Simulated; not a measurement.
## Band gap of HfO₂ (model structure, started from the 3R-MoS2 type, R3m, No. 160, 3 atoms in the cell) at several levels of theory

No measured value is used here.

```json
[
 {"level (code)": "LDA", "value (eV)": "[?]", "cell (Å³/atom)": "12.59"},
 {"level (code)": "PBEsol+SOC", "value (eV)": "1.27 (indirect)", "cell (Å³/atom)": "13.47"},
 {"level (code)": "r²SCAN+SOC", "value (eV)": "1.76 (indirect)", "cell (Å³/atom)": "13.47"},
 {"level (code)": "r²SCAN+rVV10", "value (eV)": "[?]", "cell (Å³/atom)": "13.04"},
 {"level (code)": "dielectric-dependent PBEsol hybrid", "value (eV)": "3.22", "cell (Å³/atom)": "13.47"},
 {"level (code)": "HSE06+SOC", "value (eV)": "2.81 (indirect)", "cell (Å³/atom)": "13.47"},
 {"level (code)": "PBE0", "value (eV)": "3.63", "cell (Å³/atom)": "13.47"},
 {"level (code)": "r²SCAN0", "value (eV)": "3.95", "cell (Å³/atom)": "13.47"}
]
```

Problem. Complete the blanks.

Solution. 
- LDA, value (eV): 1.20
- r²SCAN+rVV10, value (eV): 1.74

Computed values are for a static lattice. Spin–orbit coupling is included only where a level's name says +SOC; with heavier elements it mostly lowers gaps and can invert bands.  Values are at the PBE-D3(BJ) cell; LDA at the level's own relaxed cell; r²SCAN+rVV10 at the level's own relaxed cell. Cutoffs and k meshes differ between the levels. The program's density-functional and Hartree–Fock values are scalar-relativistic unless marked +SOC, with PAW data made under PBE.

A model structure was made by putting elements into a prototype or built by hand; it is no filed structure, need not be a known phase, and can be a saddle point held by its symmetry.
